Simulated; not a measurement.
```
CELL_PARAMETERS angstrom
      4.04516     0.00000     0.00000
     -2.02258     3.50321     0.00000
      0.00000     0.00000    33.15358
ATOMIC_POSITIONS crystal
  Al 0.00000 0.00000 0.99995
  As 0.00000 0.00000 0.07500
  Al 0.66667 0.33333 0.09994
  As 0.66667 0.33333 0.17472
  Al 0.33333 0.66667 0.19988
  As 0.33333 0.66667 0.27490
  Al 0.66667 0.33333 0.30003
  As 0.66667 0.33333 0.37503
  Al 0.33333 0.66667 0.40018
  As 0.33333 0.66667 0.47521
  Al 0.66667 0.33333 0.50015
  As 0.66667 0.33333 0.57493
  Al 0.00000 0.00000 0.60010
  As 0.00000 0.00000 0.67515
  Al 0.66667 0.33333 0.70008
  As 0.66667 0.33333 0.77486
  Al 0.33333 0.66667 0.80002
  As 0.33333 0.66667 0.87507
  Al 0.66667 0.33333 0.90001
  As 0.66667 0.33333 0.97479
```

All values below come from PBE (plane waves to 420 eV, PAW). Spin–orbit coupling is left out; PBE gaps are too small against experiment. Its k-point mesh 9×9×2, Fermi–Dirac width 0.01 eV.

Task: Which polytype is this, and how does it compare with the cubic form?

Result: AlAs 10H (hchhhchchc), stacking ACBCBCACBC, hexagonality 60 %, space group P3m1 (a stacking that need not occur in nature); +3.0 meV/atom against 3C, layer spacing over a = 0.8196 (ideal 0.8165).
